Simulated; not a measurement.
Start from CoSi (space group P2_13, No. 198; a = 4.4311 Å; non-magnetic). Axes: x, y, z lie along the cube axes.

The values are results of an electronic-structure code, PBE, PAW, cutoff 420 eV, no SOC, earlier PAW set, not measurements.

For the base:

| Quantity | Value |
|---|---|
| Pressure | 0.0 GPa |
| Shortest interatomic distance | 2.317 Å |

Now apply this change: uniaxial strain ε_yy = −1.27 %, all other strain components held at zero; the atoms relax in the strained cell.

Task: What happens to the pressure?

Result: The pressure (mean of the normal stresses, compression positive) goes from zero to 2.9 GPa.

Task: Predict the new shortest interatomic distance.

Result: The shortest interatomic distance drops by 0.008 Å, from 2.317 Å to 2.309 Å.

Task: Estimate the effect on the energy relative to the base.

Result: The energy increases by 2.1 meV/atom.

Stability against distortions was not tested. Starting moments died away, wholly or in part, for the base; another magnetic solution may exist. All final runs are without spin polarisation.
